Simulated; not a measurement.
Surface energy of faces of hexagonal (lonsdaleite) Ge in PBE and in RPBE, in the program (plane waves, PAW). Symmetric slabs relaxed with PBE from ideal cuts in 1x1 cells (the lowest computed cut and spin start of each face; the (10-10) and (11-20) slabs kept the cut's mirror symmetry, so their surface atoms are unbuckled; real faces may buckle, or reconstruct in larger cells); RPBE values are single points on them, with the bulk at the same level. No spin-orbit coupling, no U.

```json
[
 {"face": "(0001)", "PBE (J/m²)": "1.07", "RPBE (J/m²)": "0.99"},
 {"face": "(10-10)", "PBE (J/m²)": "0.90", "RPBE (J/m²)": "0.83"},
 {"face": "(10-11) (2 Ge–Ge bonds formed)", "PBE (J/m²)": "0.96", "RPBE (J/m²)": "0.86"},
 {"face": "(10-12)", "PBE (J/m²)": "1.09", "RPBE (J/m²)": "0.97"},
 {"face": "(11-20)", "PBE (J/m²)": "1.02", "RPBE (J/m²)": "0.94"},
 {"face": "(11-21)", "PBE (J/m²)": "1.03", "RPBE (J/m²)": "0.92"},
 {"face": "(11-22) (4 Ge–Ge bonds formed)", "PBE (J/m²)": "0.94", "RPBE (J/m²)": "0.86"},
 {"face": "(20-21)", "PBE (J/m²)": "0.95", "RPBE (J/m²)": "?"},
 {"face": "(21-30)", "PBE (J/m²)": "1.00", "RPBE (J/m²)": "0.92"}
]
```

Fit a straight line y = a·x + b by least squares to the 8 complete rows (x: PBE (J/m²); y: RPBE (J/m²)).

the means are x̄ = 1.0012 and ȳ = 0.9112; Σ(x − x̄)² = 0.029488 and Σ(x − x̄)(y − ȳ) = 0.024888, so a = 0.844 and b = ȳ − a·x̄ = 0.066. The largest residual is 0.021.

What does the line predict for the withheld row, (20-21), and what did the calculation give?

the line gives 0.87; the calculation gave 0.85, a miss of -0.02, of the size of the fitted rows' scatter and rounding.

The program is an electronic-structure code.
